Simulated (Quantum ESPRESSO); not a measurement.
## Short convergence ladders for PbTiO3 (P4mm, 5 atoms in the cell)

```
PbTiO3
1.0
    3.88830     0.00000     0.00000
    0.00000     3.88830     0.00000
    0.00000     0.00000     4.13755
Ti Pb O
1 1 3
Direct
  0.50000   0.50000   0.55008
  0.00000   0.00000   0.00000
  0.50000   0.50000   0.11200
  0.00000   0.50000   0.61200
  0.50000   0.00000   0.61200
```

Base method: PBE, SSSP 1.1.2 efficiency (PBE) pseudopotentials (plane waves; Quantum ESPRESSO 7.5).

Base settings: ecutwfc = 55 Ry; ecutrho = 440 Ry; occupations = smearing; smearing = fd; degauss = 0.00147 Ry; K_POINTS = automatic 3 3 3 0 0 0; conv_thr = 1e-09 Ry; mixing_beta = 0.3.

The count of work is k-points × plane waves × bands × iterations; it is no time. Core times come from one kind of shared machine, to one figure; runs under 30 s give none.

**Shifted k-point meshes**

Only quantities that move along the ladder and can be compared are tabulated.

```csv
K_POINTS,free energy less the last step's (meV/atom),pressure (GPa),largest difference of a force vector from the last step's (eV/Å),count of work / last,core time / last (rough)
automatic 2 2 2 1 1 1,4.85,6.21,1.367,0.0021,0.06
automatic 4 4 4 1 1 1,-0.50,5.61,0.014,0.016,0.1
automatic 5 5 5 1 1 1,0.02,5.63,0.001,0.042,0.10
automatic 6 6 6 1 1 1,-0.03,5.62,0.001,0.044,0.1
automatic 7 7 7 1 1 1,0.00,5.62,0.000,0.098,0.2
automatic 9 9 9 1 1 1,0.00,5.62,0.000,0.18,0.3
automatic 18 18 17 1 1 1,0.00,5.62,0.000,1.0,1
```

Coarsest K_POINTS that holds the forces within 0.01 eV/Å of the last step, with all finer ones: automatic 5 5 5 1 1 1, at 0.042 of the last step's count of work and about 0.10 of the last step's time; the step before is off by 0.014 eV/Å.

Coarsest K_POINTS that holds the pressure within 0.2 GPa of the last step, with all finer ones: automatic 4 4 4 1 1 1, at 0.016 of the last step's count of work and about 0.1 of the last step's time; the step before is off by 0.59 GPa.

Coarsest K_POINTS that holds the free energy within 1 meV/atom of the last step, with all finer ones: automatic 4 4 4 1 1 1, at 0.016 of the last step's count of work and about 0.1 of the last step's time; the step before is off by 4.8 meV/atom.

**The width of Fermi-Dirac smearing**

The mesh stays at the base's, so the ladder's end is converged at best in this setting alone.

Only quantities that move along the ladder and can be compared are tabulated; the gap is left out on so coarse a mesh.

| degauss | free energy less the last step's (meV/atom) | pressure (GPa) | largest difference of a force vector from the last step's (eV/Å) |
|---|---|---|---|
| 0.073499 Ry | -287.41 | 12.73 | 1.641 |
| 0.036749 Ry | -23.03 | 6.47 | 0.353 |
| 0.0147 Ry | -0.14 | 5.57 | 0.005 |
| 0.0073499 Ry | 0.00 | 5.57 | 0.000 |

Widest degauss that holds the forces within 0.02 eV/Å of the last step, with all finer ones: 0.0147 Ry; the step before is off by 0.35 eV/Å.

Widest degauss that holds the pressure within 1 GPa of the last step, with all finer ones: 0.036749 Ry; the step before is off by 7.2 GPa.

Widest degauss that holds the free energy within 1 meV/atom of the last step, with all finer ones: 0.0147 Ry; the step before is off by 23 meV/atom.

On the base run: the starting cell has typed, rounded lattice constants, without a prior relaxation at this level. Its lattice was rescaled by up to half a per cent. One atom was moved a little off its site on purpose. In the base run, with a pressure of about 6 GPa the cell is away from its equilibrium volume at this level. In the base run, forces exceed 1 eV/Å.
